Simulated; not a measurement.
System: 1T (CdI2-type) PtTe₂. Method: r²SCAN (plane waves, PAW).

Numerical settings: plane-wave cutoff 600 eV, 12×12×8 k mesh (along the axes of the cell as run), Fermi–Dirac smearing 0.1 eV, finite displacements, scalar-relativistic PAW data made under PBE.

Computed at the level's own relaxed cell.

```
CELL_PARAMETERS angstrom
      4.04721     0.00000     0.00000
     -2.02361     3.50499     0.00000
      0.00000     0.00000     5.50589
ATOMIC_POSITIONS crystal
  Te 0.33333 0.66667 0.24807
  Te 0.66667 0.33333 0.75193
  Pt 0.00000 0.00000 0.00000
```

Harmonic phonon frequencies (cm⁻¹; i marks an imaginary mode):

```json
[
 {"q point": "Γ", "frequencies": "0 0 0 112 112 152 165 168 168"},
 {"q point": "M", "frequencies": "78 78 102 114 116 150 151 165 170"},
 {"q point": "A", "frequencies": "27 27 29 122 122 150 169 173 173"}
]
```

No imaginary mode appears at these points.

Note: the cell comes from a level without a dispersion term, which matters for the spacing of layers, chains or molecules.

The program is a quantum-chemistry and plane-wave code.
